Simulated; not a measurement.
An input (DFT with PBEsol, PAW potentials and a 420 eV plane-wave cutoff, no spin-orbit coupling):

Input:
```yaml
crystal:
  lattice:
    - [2.9323290946, 1.6929809921, 4.8707389226]
    - [-2.9323290946, 1.6929809921, 4.8707389226]
    - [0, -3.3859619843, 4.8707389226]
  atoms:
    - { symbol: Ca, position: [0, 0, 0] }
    - { symbol: Sn, position: [0.5, 0.5, 0.5] }
    - { symbol: F, position: [0.6813630066, 0.2662114285, 0.7867807748] }
    - { symbol: F, position: [0.3186369934, 0.7337885715, 0.2132192252] }
    - { symbol: F, position: [0.2662114285, 0.7867807748, 0.6813630066] }
    - { symbol: F, position: [0.7337885715, 0.2132192252, 0.3186369934] }
    - { symbol: F, position: [0.7867807748, 0.6813630066, 0.2662114285] }
    - { symbol: F, position: [0.2132192252, 0.3186369934, 0.7337885715] }
basis: { ecutwfc: 420, ecutrho_ratio: 4, xc_grid: 2, fft_grid_basis: typed }
kpoints: { mp_grid: { grid: [7, 7, 7] } }
hamiltonian:
  xc: pbesol
  dispersion: none
  pseudopotentials: { kind: paw }
scf: { occupations: { method: fermi_dirac, width: 0.05 }, convergence: { dr2_threshold: 0.0000000008 } }
output: { forces: true, stress: true }
```

**Question.** Which symmetry and how many k-points will the program report, and about how many plane waves at Γ?

**Answer.** Space group R-3 (ITA 148) with 6 operations, k-points 60 of 343, and 2789 plane waves at Γ.

No phonon test of stability was made. The cell is CaSnF6 (space group R-3, No. 148; a cell from a computed database, its experimental status unchecked).
